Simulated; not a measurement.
H interstitial in bcc Mo. Computed with PBE, PAW (plane waves to 420 eV).

Input file:

Input:
```yaml
crystal:
  lattice:
    - [9.48245337, 0.0, 0.0]
    - [0.0, 9.48245337, 0.0]
    - [0.0, 0.0, 9.48245337]
  atoms:
    - { symbol: Mo, position: [0.0, 0.0, 0.0] }
    - { symbol: Mo, position: [0.1666666667, 0.1666666667, 0.1666666667] }
    - { symbol: Mo, position: [0.0, 0.0, 0.3333333333] }
    - { symbol: Mo, position: [0.1666666667, 0.1666666667, 0.5] }
    - { symbol: Mo, position: [0.0, 0.0, 0.6666666667] }
    - { symbol: Mo, position: [0.1666666667, 0.1666666667, 0.8333333333] }
    - { symbol: Mo, position: [0.0, 0.3333333333, 0.0] }
    - { symbol: Mo, position: [0.1666666667, 0.5, 0.1666666667] }
    - { symbol: Mo, position: [0.0, 0.3333333333, 0.3333333333] }
    - { symbol: Mo, position: [0.1666666667, 0.5, 0.5] }
    - { symbol: Mo, position: [0.0, 0.3333333333, 0.6666666667] }
    - { symbol: Mo, position: [0.1666666667, 0.5, 0.8333333333] }
    - { symbol: Mo, position: [0.0, 0.6666666667, 0.0] }
    - { symbol: Mo, position: [0.1666666667, 0.8333333333, 0.1666666667] }
    - { symbol: Mo, position: [0.0, 0.6666666667, 0.3333333333] }
    - { symbol: Mo, position: [0.1666666667, 0.8333333333, 0.5] }
    - { symbol: Mo, position: [0.0, 0.6666666667, 0.6666666667] }
    - { symbol: Mo, position: [0.1666666667, 0.8333333333, 0.8333333333] }
    - { symbol: Mo, position: [0.3333333333, 0.0, 0.0] }
    - { symbol: Mo, position: [0.5, 0.1666666667, 0.1666666667] }
    - { symbol: Mo, position: [0.3333333333, 0.0, 0.3333333333] }
    - { symbol: Mo, position: [0.5, 0.1666666667, 0.5] }
    - { symbol: Mo, position: [0.3333333333, 0.0, 0.6666666667] }
    - { symbol: Mo, position: [0.5, 0.1666666667, 0.8333333333] }
    - { symbol: Mo, position: [0.3333333333, 0.3333333333, 0.0] }
    - { symbol: Mo, position: [0.5, 0.5, 0.1666666667] }
    - { symbol: Mo, position: [0.3333333333, 0.3333333333, 0.3333333333] }
    - { symbol: Mo, position: [0.5, 0.5, 0.5] }
    - { symbol: Mo, position: [0.3333333333, 0.3333333333, 0.6666666667] }
    - { symbol: Mo, position: [0.5, 0.5, 0.8333333333] }
    - { symbol: Mo, position: [0.3333333333, 0.6666666667, 0.0] }
    - { symbol: Mo, position: [0.5, 0.8333333333, 0.1666666667] }
    - { symbol: Mo, position: [0.3333333333, 0.6666666667, 0.3333333333] }
    - { symbol: Mo, position: [0.5, 0.8333333333, 0.5] }
    - { symbol: Mo, position: [0.3333333333, 0.6666666667, 0.6666666667] }
    - { symbol: Mo, position: [0.5, 0.8333333333, 0.8333333333] }
    - { symbol: Mo, position: [0.6666666667, 0.0, 0.0] }
    - { symbol: Mo, position: [0.8333333333, 0.1666666667, 0.1666666667] }
    - { symbol: Mo, position: [0.6666666667, 0.0, 0.3333333333] }
    - { symbol: Mo, position: [0.8333333333, 0.1666666667, 0.5] }
    - { symbol: Mo, position: [0.6666666667, 0.0, 0.6666666667] }
    - { symbol: Mo, position: [0.8333333333, 0.1666666667, 0.8333333333] }
    - { symbol: Mo, position: [0.6666666667, 0.3333333333, 0.0] }
    - { symbol: Mo, position: [0.8333333333, 0.5, 0.1666666667] }
    - { symbol: Mo, position: [0.6666666667, 0.3333333333, 0.3333333333] }
    - { symbol: Mo, position: [0.8333333333, 0.5, 0.5] }
    - { symbol: Mo, position: [0.6666666667, 0.3333333333, 0.6666666667] }
    - { symbol: Mo, position: [0.8333333333, 0.5, 0.8333333333] }
    - { symbol: Mo, position: [0.6666666667, 0.6666666667, 0.0] }
    - { symbol: Mo, position: [0.8333333333, 0.8333333333, 0.1666666667] }
    - { symbol: Mo, position: [0.6666666667, 0.6666666667, 0.3333333333] }
    - { symbol: Mo, position: [0.8333333333, 0.8333333333, 0.5] }
    - { symbol: Mo, position: [0.6666666667, 0.6666666667, 0.6666666667] }
    - { symbol: Mo, position: [0.8333333333, 0.8333333333, 0.8333333333] }
    - { symbol: H, position: [0.333333, 0.083333, 0.166667] }
  host:
    repeats: [3, 3, 3]
    atoms:
      - { symbol: Mo, position: [0.0, 0.0, 0.0] }
      - { symbol: Mo, position: [0.5, 0.5, 0.5] }
basis:
  ecutwfc: 420
  ecutrho_ratio: 4
  xc_grid: 2
kpoints:
  mp_grid: { grid: [4, 4, 4], shift: [0.5, 0.5, 0.5] }
hamiltonian:
  xc: pbe
  dispersion: none
  pseudopotentials: { kind: paw }
scf:
  n_extra_bands: 85
  occupations: { method: fermi_dirac, width: 0.05 }
relax:
  f_tol: 0.02
  max_steps: 90
checkpoint:
  write: qp0m0.run
  write_every: 1000
output:
  forces: true
```

Program output, shortened and rounded:

```
WARN the atoms were moved onto the symmetric positions of the space group found under crystal.symmetry.tolerance 1.0e-5 (fractional …
Relaxation: its limit of steps is 90 (relax.max_steps)
WARN dft: RAYON_NUM_THREADS=8 ignored (pool sized by the plan → 8); use --threads N
Pseudopotentials: kind: paw
Pseudopotential: Mo, paw, valence charge 14
Pseudopotential: H, paw, valence charge 1
Functional definition: PBE
Crystal: 55 atoms, lattice volume = 852.633 Å³
Basis set: ecut = 420 eV, 16831 PW (Γ), exchange–correlation on 128×128×128 points (8 copies of the dense FFT grid, shifted against one another)
Bands: 464, of which v1, the nominal top of the filled ones, is band 379 counted from 1 (378 counted from 0)
Symmetry: 8 space group operations
Space group: P-4m2 (ITA 115), of the structure as read, at distance tolerance 9.5e-5 Å
k-points: 6 of 64 (time reversal used)
Initial density: superposition of atomic densities (neutral atoms: chi_scale 0, normalization atom), corrected by the library's trained network
Initial wavefunctions: pseudopotential atomic-orbital guess
Eigensolver: davidson
Functional: x = pbe(κ = 0.804, μ = 0.219515), c = pbe(β = 0.066725)
SCF iter   1: F=—  HF=-267640.313296 eV  |F-HF|=—  |Δ(HF+E_count)|=         —  Δρ=3.25e-3  dr2=1.47e-1  ethr=1.77e-3  ⟨swp⟩=5.0  Hψ=9156  notcnv=0  defer=1
all-band conjugate gradients solve this SCF's bands
preconditioner: auto → Kerker (q_TF=auto, 2.675 Å⁻¹)
SCF iter   2: F=—  HF=-267640.314311 eV  |F-HF|=—  |Δ(HF+E_count)|=   1.02e-3  Δρ=1.86e-3  dr2=4.34e-2  ethr=1.94e-5  ⟨swp⟩=1.0  Hψ=3204  notcnv=0  defer=93
SCF iter   3: F=—  HF=-267640.310892 eV  |F-HF|=—  |Δ(HF+E_count)|=   3.42e-3  Δρ=2.37e-4  dr2=4.53e-4  ethr=5.73e-6  ⟨swp⟩=2.0  Hψ=3586  notcnv=0  defer=93
SCF iter   4: F=—  HF=-267640.313741 eV  |F-HF|=—  |Δ(HF+E_count)|=   2.85e-3  Δρ=4.50e-5  dr2=1.90e-5  ethr=5.99e-8  ⟨swp⟩=2.0  Hψ=4559  notcnv=0  defer=93
iter 5 did not close the SCF: its close was put off for the readings that it lacked (scf_convergence_deferred on its scf_iter line)
SCF iter   5: F=-267640.313741 eV  HF=-267640.313741 eV  |F-HF|=4.65e-7  |Δ(HF+E_count)|=   2.82e-7  Δρ=9.09e-6  dr2=8.23e-7  ethr=2.51e-9  ⟨swp⟩=2.0  Hψ=3586  notcnv=0  defer=93
SCF iter   6: F=-267640.313741 eV  HF=-267640.313741 eV  |F-HF|=3.74e-8  |Δ(HF+E_count)|=   4.83e-8  Δρ=2.16e-6  dr2=5.83e-8  ethr=1.09e-10  ⟨swp⟩=1.0  Hψ=6390  notcnv=0
SCF 1 converged in 6 iterations: F = -267640.313741 eV  dr2 = 5.83e-8
relax step   1: F+E_penalty+E_count = -267640.31374102 eV  Δ(F+E_penalty+E_count) = +0.000e0 eV  max|allowed force component| = 1.503e0 eV/Å  Δτ_max = 0.0000 Å  (6 SCF iters, dr2 threshold 1.00e-5 eV, accepted)
relax step   2: F+E_penalty+E_count = -267640.32270342 eV  Δ(F+E_penalty+E_count) = -8.962e-3 eV  max|allowed force component| = 7.176e-1 eV/Å  Δτ_max = 0.1213 Å  (6 SCF iters, dr2 threshold 1.00e-4 eV, accepted)
relax step   3: F+E_penalty+E_count = -267640.55350418 eV  Δ(F+E_penalty+E_count) = -2.308e-1 eV  max|allowed force component| = 2.215e-1 eV/Å  Δτ_max = 0.0611 Å  (6 SCF iters, dr2 threshold 3.22e-5 eV, accepted)
relax step   4: F+E_penalty+E_count = -267640.56252879 eV  Δ(F+E_penalty+E_count) = -9.025e-3 eV  max|allowed force component| = 1.415e-2 eV/Å  Δτ_max = 0.0151 Å  (6 SCF iters, dr2 threshold 4.67e-6 eV, accepted)
relax step   5: F+E_penalty+E_count = -267640.56252880 eV  Δ(F+E_penalty+E_count) = -4.191e-9 eV  max|allowed force component| = 1.415e-2 eV/Å  Δτ_max = 0.0000 Å  (6 SCF iters, accepted)
the relaxation is at rest under the 8 symmetry operations that the run kept from its start: a minimum is not shown …
SCF converged after 6 iterations
Stability not checked: this state was not tested for a lower state beside it, because too few of the mixer's solves of this state at the end of the SCF gave a …
Free energy (F): -267640.562529 eV
Harris-Foulkes:  -267640.562529 eV  (|F-HF|=5.82e-11)
Internal energy: -267640.287060 eV  (E = F + TS)
E sigma→0 (E₀):  -267640.424795 eV
Entropy (-TS):   -0.275468 eV (-5.009 meV/atom)
Fermi energy:    20.839933 eV
--- Per-component energies (eV) ---
  E_band       = -3114.279098
  E_kinetic    = 23815.821739
  E_local      = -42686.687658  (includes V_loc(G=0)·N_el)
  E_nonlocal   = 7699.195181
  E_hartree    = 14103.896624
  E_xc         = -9920.565314
  E_vxc        = -12382.424023  (∫ρ·V_xc dr)
  E_paw        = -172864.601623  (= ΣΔE_a)
  E_vpaw       = -7767.978539  (= ΣTr[D̂ρ^β])
  E_aug_tail   = 0.000949  (compensation charges beyond the density's cutoff)
  E_ewald      = -87787.346959
  E_smearing   = -0.275468  (= −TS)
  E_closure    = -0.000000  (closes the sum)
  Σ components = -267640.562529   (vs F -267640.562529, Δ=0.00e0)
  [band-id]    e_kinetic+e_local+e_nonlocal+2·e_hartree+e_vxc+e_vpaw+e_augmentation_tail = -3114.279102   (vs E_band -3114.279098, Δ=-4.55e-6)
--- Forces (eV/Å), atoms counted from 1 ---
  atom   1  Mo    -0.00267957    -0.01408225    -0.00181545
  atom   2  Mo    -0.00678496    -0.00030133     0.00000000
  atom   3  Mo    -0.00267957    -0.01408225     0.00181545
  atom   4  Mo    -0.00181545     0.01408225     0.00267957
  atom   5  Mo     0.00577066    -0.00704364     0.00000000
  atom   6  Mo    -0.00181545     0.01408225    -0.00267957
  atom   7  Mo    -0.00168806    -0.00810565    -0.00183173
  atom   8  Mo     0.00312718     0.00931717     0.00000000
  atom   9  Mo    -0.00168806    -0.00810565     0.00183173
  atom  10  Mo     0.00142611     0.01067862    -0.00191072
  atom  11  Mo     0.00377249    -0.01415307    -0.00000000
  atom  12  Mo     0.00142611     0.01067862     0.00191072
  atom  13  Mo     0.00191072    -0.01067862     0.00142611
  atom  14  Mo    -0.00445739    -0.00487522     0.00000000
  atom  15  Mo     0.00191072    -0.01067862    -0.00142611
  atom  16  Mo    -0.00183173     0.00810565     0.00168806
  atom  17  Mo     0.00582498    -0.00459494     0.00000000
  atom  18  Mo    -0.00183173     0.00810565    -0.00168806
  atom  19  Mo     0.00000000     0.00030133    -0.00678496
  atom  20  Mo     0.00678496    -0.00030133     0.00000000
  atom  21  Mo     0.00000000     0.00030133     0.00678496
  atom  22  Mo     0.00181545     0.01408225     0.00267957
  atom  23  Mo    -0.00000000     0.00224045     0.00000000
  atom  24  Mo     0.00181545     0.01408225    -0.00267957
  atom  25  Mo     0.00000000     0.00487522    -0.00445739
  atom  26  Mo    -0.00312718     0.00931717     0.00000000
  atom  27  Mo     0.00000000     0.00487522     0.00445739
  atom  28  Mo    -0.00142611     0.01067862    -0.00191072
  atom  29  Mo     0.00000000     0.00184903     0.00000000
  atom  30  Mo    -0.00142611     0.01067862     0.00191072
  atom  31  Mo     0.00000000    -0.00931717     0.00312718
  atom  32  Mo     0.00445739    -0.00487522    -0.00000000
  atom  33  Mo     0.00000000    -0.00931717    -0.00312718
  atom  34  Mo     0.00183173     0.00810565     0.00168806
  atom  35  Mo    -0.00000000     0.01192865     0.00000000
  atom  36  Mo     0.00183173     0.00810565    -0.00168806
  atom  37  Mo     0.00267957    -0.01408225    -0.00181545
  atom  38  Mo    -0.00000000    -0.00224045     0.00000000
  atom  39  Mo     0.00267957    -0.01408225     0.00181545
  atom  40  Mo     0.00000000     0.00704364    -0.00577066
  atom  41  Mo    -0.00577066    -0.00704364     0.00000000
  atom  42  Mo     0.00000000     0.00704364     0.00577066
  atom  43  Mo     0.00168806    -0.00810565    -0.00183173
  atom  44  Mo     0.00000000    -0.01192865     0.00000000
  atom  45  Mo     0.00168806    -0.00810565     0.00183173
  atom  46  Mo     0.00000000     0.00459494    -0.00582498
  atom  47  Mo    -0.00377249    -0.01415307     0.00000000
  atom  48  Mo     0.00000000     0.00459494     0.00582498
  atom  49  Mo    -0.00191072    -0.01067862     0.00142611
  atom  50  Mo     0.00000000    -0.00184903     0.00000000
  atom  51  Mo    -0.00191072    -0.01067862    -0.00142611
  atom  52  Mo    -0.00000000     0.01415307    -0.00377249
  atom  53  Mo    -0.00582498    -0.00459494     0.00000000
  atom  54  Mo    -0.00000000     0.01415307     0.00377249
  atom  55  H     -0.00000000     0.00000000     0.00000000
  max |Σ_I F_I| component: 5.20e-18 eV/Å
--- Band table ---
  band table: none
--- Relaxed structure (5 steps of the walk, 5 accepted, 0 SCFs on fresh bases) ---
  F+E_penalty+E_count = -267640.56252880 eV   max|allowed force component| = 1.415e-2 eV/Å
  atoms:
    - { symbol: Mo, position: [-0.000324, 0.000131, -0.000413] }
    - { symbol: Mo, position: [0.159991, 0.170553, 0.166667] }
    - { symbol: Mo, position: [-0.000324, 0.000131, 0.333747] }
    - { symbol: Mo, position: [0.166253, 0.166535, 0.500324] }
    - { symbol: Mo, position: [-9.58926e-05, -0.000153, 0.666667] }
    - { symbol: Mo, position: [0.166253, 0.166535, 0.833009] }
    - { symbol: Mo, position: [-0.000695, 0.334521, -0.000578] }
    - { symbol: Mo, position: [0.166588, 0.500785, 0.166667] }
    - { symbol: Mo, position: [-0.000695, 0.334521, 0.333912] }
    - { symbol: Mo, position: [0.166512, 0.499581, 0.500035] }
    - { symbol: Mo, position: [-3.917e-05, 0.333344, 0.666667] }
    - { symbol: Mo, position: [0.166512, 0.499581, 0.833298] }
    - { symbol: Mo, position: [-3.52585e-05, 0.667085, -0.000155] }
    - { symbol: Mo, position: [0.165577, 0.832520, 0.166667] }
    - { symbol: Mo, position: [-3.52585e-05, 0.667085, 0.333488] }
    - { symbol: Mo, position: [0.166088, 0.832145, 0.500695] }
    - { symbol: Mo, position: [-0.000169, 0.666349, 0.666667] }
    - { symbol: Mo, position: [0.166088, 0.832145, 0.832638] }
    - { symbol: Mo, position: [0.333333, -0.003886, -0.006675] }
    - { symbol: Mo, position: [0.506675, 0.170553, 0.166667] }
    - { symbol: Mo, position: [0.333333, -0.003886, 0.340009] }
    - { symbol: Mo, position: [0.500413, 0.166535, 0.500324] }
    - { symbol: Mo, position: [0.333333, -0.000659, 0.666667] }
    - { symbol: Mo, position: [0.500413, 0.166535, 0.833009] }
    - { symbol: Mo, position: [0.333333, 0.334147, -0.001089] }
    - { symbol: Mo, position: [0.500079, 0.500785, 0.166667] }
    - { symbol: Mo, position: [0.333333, 0.334147, 0.334423] }
    - { symbol: Mo, position: [0.500155, 0.499581, 0.500035] }
    - { symbol: Mo, position: [0.333333, 0.332824, 0.666667] }
    - { symbol: Mo, position: [0.500155, 0.499581, 0.833298] }
    - { symbol: Mo, position: [0.333333, 0.665881, -7.85989e-05] }
    - { symbol: Mo, position: [0.501089, 0.832520, 0.166667] }
    - { symbol: Mo, position: [0.333333, 0.665881, 0.333412] }
    - { symbol: Mo, position: [0.500578, 0.832145, 0.500695] }
    - { symbol: Mo, position: [0.333333, 0.665892, 0.666667] }
    - { symbol: Mo, position: [0.500578, 0.832145, 0.832638] }
    - { symbol: Mo, position: [0.666991, 0.000131, -0.000413] }
    - { symbol: Mo, position: [0.833333, 0.167326, 0.166667] }
    - { symbol: Mo, position: [0.666991, 0.000131, 0.333747] }
    - { symbol: Mo, position: [0.833333, 0.166819, 0.500096] }
    - { symbol: Mo, position: [0.666763, -0.000153, 0.666667] }
    - { symbol: Mo, position: [0.833333, 0.166819, 0.833237] }
    - { symbol: Mo, position: [0.667362, 0.334521, -0.000578] }
    - { symbol: Mo, position: [0.833333, 0.500775, 0.166667] }
    - { symbol: Mo, position: [0.667362, 0.334521, 0.333912] }
    - { symbol: Mo, position: [0.833333, 0.500318, 0.500169] }
    - { symbol: Mo, position: [0.666706, 0.333344, 0.666667] }
    - { symbol: Mo, position: [0.833333, 0.500318, 0.833164] }
    - { symbol: Mo, position: [0.666702, 0.667085, -0.000155] }
    - { symbol: Mo, position: [0.833333, 0.833843, 0.166667] }
    - { symbol: Mo, position: [0.666702, 0.667085, 0.333488] }
    - { symbol: Mo, position: [0.833333, 0.833323, 0.500039] }
    - { symbol: Mo, position: [0.666836, 0.666349, 0.666667] }
    - { symbol: Mo, position: [0.833333, 0.833323, 0.833294] }
    - { symbol: H, position: [0.333333, 0.083333, 0.166667] }
```
